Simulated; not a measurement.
The parent structure is Ge in the diamond structure (space group Fd-3m, No. 227; a = 5.700 Å).

One thing is altered: cell and atoms relaxed at P = 7.5 GPa.

Levels (PAW): PBE-D3(BJ) (420 eV, no SOC); HSE06 (420 eV, spin-orbit coupling left out); PBE+SOC (420 eV, with spin-orbit coupling); HSE06+SOC (420 eV, spin-orbit coupling included).

One geometry, relaxed with PBE-D3(BJ), under each level:

Notes on the quantities. electron mass: principal values; hole mass: degenerate bands, along [100].

The valence-band top lists the three highest levels at Γ (Kramers pairs under SOC), from the VBM.

| level | band gap | lowest conduction level above the VBM at special points | valence-band top at Γ | electron mass | hole mass |
|---|---|---|---|---|---|
| PBE-D3(BJ) | 0.41 eV | L 0.41 eV; X 0.65 eV; Γ 0.70 eV | 0.00, 0.00, 0.00 eV | 0.081, 0.081, 1.7 mₑ | – |
| HSE06 | 1.08 eV | L 1.08 eV; X 1.17 eV; Γ 1.63 eV | – | – | – |
| PBE+SOC | ___ | ___ | ___ | 0.081, 0.081, 1.7 mₑ | ___ |
| HSE06+SOC | 0.97 eV | L 0.97 eV; X 1.06 eV; Γ 1.52 eV | 0.00, 0.00, -0.33 eV | – | – |

Question: Give the withheld PBE+SOC results.

Answer: 
- PBE+SOC, band gap: 0.31 eV
- PBE+SOC, lowest conduction level above the VBM at special points: L 0.31 eV; X 0.55 eV; Γ 0.60 eV; U 1.00 eV
- PBE+SOC, valence-band top at Γ: 0.00, 0.00, -0.31 eV
- PBE+SOC, hole mass: 0.040, 0.19 mₑ

Single-point levels were not relaxed again; they use the geometry named. HSE06 gaps are upper bounds (no full band path). The spin-orbit shifts are approximate. Masses are band curvatures over ±0.01 Å⁻¹ around the edge. One number stands for values within 4 % of each other. Relaxations keep the symmetry of their start, so a distortion to a lower symmetry or another phase is not found. The base started in C2/m and relaxed to Fd-3m at this level. A zero or small gap at this level can be the functional's error rather than a property of the material.
